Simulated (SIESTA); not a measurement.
SIESTA run on TiCd (P4/nmm, 4 atoms in the cell): self-consistent single point.

Method: GGA PBEsol, numerical atomic orbitals DZP, PseudoDojo PBEsol standard norm-conserving potentials (rewritten from UPF to PSML) (SIESTA).

The change in words: the bulk crystal; kgrid.MonkhorstPack: 8 8 1 → 11 11 4. Reference geometry, a thin (001) slab of TiCd with vacuum along the third axis:
```yaml
crystal:
  lattice:
    - [2.90254, 0.00000, 0.00000]
    - [0.00000, 2.90254, 0.00000]
    - [0.00000, 0.00000, 20.64351]
  atoms:
    - { symbol: Ti, position: [0.00000, 0.50000, 0.45229] }
    - { symbol: Ti, position: [0.50000, 0.00000, 0.54772] }
    - { symbol: Cd, position: [0.00000, 0.50000, 0.66091] }
    - { symbol: Cd, position: [0.50000, 0.00000, 0.33909] }
```

Reference input (self-consistent single point, DFT, GGA PBEsol, numerical atomic orbitals DZP, PseudoDojo PBEsol standard norm-conserving potentials (rewritten from UPF to PSML)): XC.functional = GGA; XC.authors = PBEsol; potentials = PseudoDojo PBEsol standard; PAO.BasisSize = DZP; PAO.EnergyShift = 0.01 Ry; MeshCutoff = 300 Ry; kgrid.MonkhorstPack = 8 8 1; OccupationFunction = FD; ElectronicTemperature = 1160.45 K; MaxSCFIterations = 150; SCF.Mixer.Method = Broyden; SCF.Mixer.Weight = 0.1. This run's input differs from it in these lines:

```diff
@@ -1,3 +1,3 @@
 # files in the folder: Ti.psml Cd.psml (PseudoDojo PBEsol standard)
-SystemName  CdTi
+SystemName  TiCd
 SystemLabel CdTi
@@ -14,3 +14,3 @@
      0.000000000    2.902540000    0.000000000
-     0.000000000    0.000000000   20.643512000
+     0.000000000    0.000000000    9.059251000
 %endblock LatticeVectors
@@ -18,6 +18,6 @@
 %block AtomicCoordinatesAndAtomicSpecies
-     0.000000000    2.742502833   17.644018985  1
-     2.742502833    0.000000000   21.366799009  1
-     0.000000000    2.742502833   25.782485025  2
-     2.742502833    0.000000000   13.228098905  2
+     0.000000000    2.742502833    6.698348050  1
+     2.742502833    0.000000000   10.421155234  1
+     0.000000000    2.742502833   14.836959911  2
+     2.742502833    0.000000000    2.282543373  2
 %endblock AtomicCoordinatesAndAtomicSpecies
@@ -30,5 +30,5 @@
 %block kgrid.MonkhorstPack
-    8   0   0  0.0
-    0   8   0  0.0
-    0   0   1  0.0
+   11   0   0  0.0
+    0  11   0  0.0
+    0   0   4  0.0
 %endblock kgrid.MonkhorstPack
```

Log, with long lists cut:

```
        iscf     Eharris(eV)        E_KS(eV)     FreeEng(eV)     dDmax    Ef(eV) dHmax(eV)
   scf:    1   -12655.873112   -12730.226042   -12730.341986  0.800324 -3.471619 26.460283
   scf:    2   -12756.820190   -12754.704604   -12754.767687  0.378245 -2.797291  6.796754
   scf:    3   -12757.820113   -12756.367201   -12756.440657  0.107229 -3.024547  6.115680
   scf:    4   -12759.486665   -12758.614104   -12758.710487  0.257345 -3.661647  1.131690
   scf:    5   -12758.702257   -12758.713209   -12758.804438  0.051173 -3.612954  0.257665
   [... 4 lines left out ...]
   scf:   10   -12758.716439   -12758.717007   -12758.808638  0.004855 -3.654608  0.004071
   scf:   11   -12758.717016   -12758.717012   -12758.808640  0.000130 -3.655113  0.003744
   scf:   12   -12758.717030   -12758.717021   -12758.808641  0.000136 -3.655410  0.001060
   scf:   13   -12758.717029   -12758.717025   -12758.808641  0.000045 -3.655527  0.000340
SCF Convergence by DM+H criterion
max |DM_out - DM_in|         :     0.0000448719
max |H_out - H_in|      (eV) :     0.0003404797
SCF cycle converged after 13 iterations

Using DM_out to compute the final energy and forces

siesta: E_KS(eV) =           -12758.7170

siesta: E_KS - E_eggbox =    -12758.7170

siesta: Atomic forces (eV/Ang):
     1    0.000000   -0.000000    0.127961
     2   -0.000000    0.000000   -0.127963
     3   -0.000000   -0.000000    0.281570
     4   -0.000000   -0.000000   -0.281568
   Tot   -0.000000   -0.000000   -0.000000
   Max    0.281570
   Res    0.126264    sqrt( Sum f_i^2 / 3N )
   Max    0.281570    constrained

Stress tensor Voigt[x,y,z,yz,xz,xy] (kbar):       67.94       67.94       78.34       -0.00        0.00        0.00
(Free)E + p*V (eV/cell)   -12762.2102
   [... lines left out ...]
siesta: FreeEng =    -12758.808641
siesta: Cell volume =         76.321820 Ang**3
siesta:         -71.40658041        -82.73209215  kBar
   [... lines left out ...]
              0.359   1.905   1.892   1.876   1.892   1.882   0.056   0.056

              0.077   0.056   0.062

mulliken: Qtot =       64.000

Mulliken Atomic Populations:
Atom #   charge [q] valence [e]  Species
     1     0.027204   11.972796  Ti
     2     0.027196   11.972804  Ti
     3    -0.027201   20.027201  Cd
     4    -0.027200   20.027200  Cd
 Total    -0.000000
```

The run converged in 13 iterations. Against the reference slab the free energy falls by 392 meV/atom, since the bulk has no surfaces, and the largest force goes from 0.465 to 0.282 eV/Å.

The starting cell comes from a database of computed structures (which also holds hypothetical and non-ambient phases and stackings), without a prior relaxation at this level. Its lattice was rescaled by up to half a per cent. Spin polarisation is off. Values carry the incompleteness of an atom-centred basis. With a pressure of about -7 GPa the cell is away from its equilibrium volume at this level.

Cost on one core of a shared machine: roughly 30 s.
